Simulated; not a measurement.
Terminations of the (111)B surface of 3C silicon carbide (C plane on top), measured from the surface 'H on every top atom'. Atoms come from or go to: As: rhombohedral As, B: alpha boron, C: graphite, Ga: alpha gallium, Ge: germanium, H: ½ H2(g), N: ½ N2(g), Sn: beta tin. ΔE is the energy of forming the row's surface from that one (negative: more stable at these reservoirs); the vacuum level's shift is aligned on the shared bottom. No zero-point or thermal terms. These are constructed structures in small cells; real faces may alloy, dewet or reconstruct in larger ones, and not all known structures of the face are among them. Slabs of about 11 Å, Fermi-Dirac smearing of 0.025 eV. Bottom of the slabs: H caps. Relaxed from the named starts with such symmetry as they have, on meshes of like density; energies extrapolated to zero smearing; spin only where a row says so (the 2x2 C adatom rows are without spin, though dangling bonds remain there, so a magnetic state may lie lower); no spin-orbit coupling, no U. Brackets mark spin-polarised runs, whose order is one that fits the cell. Where a second, spin-polarised start was run, the lower counts. A dash marks a value that is undefined for that row (no clear gap, or no work function of a gapped slab) or was not read reliably on its mesh.

These are PBE (plane waves to 420 eV, PAW) values and carry that method's errors.

```tsv
surface	atoms added per 1x1	ΔE per 1x1 (eV)	slab gap (eV)	shift of the vacuum level (eV)	work function (eV)
(√3x√3)R30° Ge adatom at T4 [spin, 1.0 μB a cell]	+0.333 Ge, -1 H	[?]	–	1.09	–
2x2 C adatom at T4 (3 C–C bonds formed)	+0.25 C, -1 H	2.79	–	2.30	–
2x2 C adatom at H3	+0.25 C, -1 H	2.47	–	2.18	–
(√3x√3)R30° Ga adatom at H3	+0.333 Ga, -1 H	[?]	1.16	0.59	–
(√3x√3)R30° Sn adatom at T4 [spin, 1.0 μB a cell]	-1 H, +0.333 Sn	1.57	–	0.69	–
2x2 C adatom at T1	+0.25 C, -1 H	[?]	–	3.15	6.56
2x2 cell from a buckled start [spin, 4.0 μB a cell]	-1 H	2.09	–	1.79	–
full As adlayer on top sites [spin start, no net moment]	+1 As, -1 H	0.82	–	1.15	–
(√3x√3)R30° B adatom at H3	+0.333 B, -1 H	1.74	1.66	2.34	–
H on every top atom	none	0.00	–	0.00	–
NH2 on every top atom	+1 H, +1 N	[?]	–	1.14	–
full C adlayer on top sites [spin, 0.1 μB a cell]	+1 C, -1 H	[?]	–	5.48	8.00
```

Task: Complete the blanks.

Result: 
- (√3x√3)R30° Ge adatom at T4 [spin, 1.0 μB a cell], ΔE per 1x1 (eV): 1.66
- (√3x√3)R30° Ga adatom at H3, ΔE per 1x1 (eV): 1.55
- 2x2 C adatom at T1, ΔE per 1x1 (eV): 2.78
- NH2 on every top atom, ΔE per 1x1 (eV): 0.55
- full C adlayer on top sites [spin, 0.1 μB a cell], ΔE per 1x1 (eV): 4.86
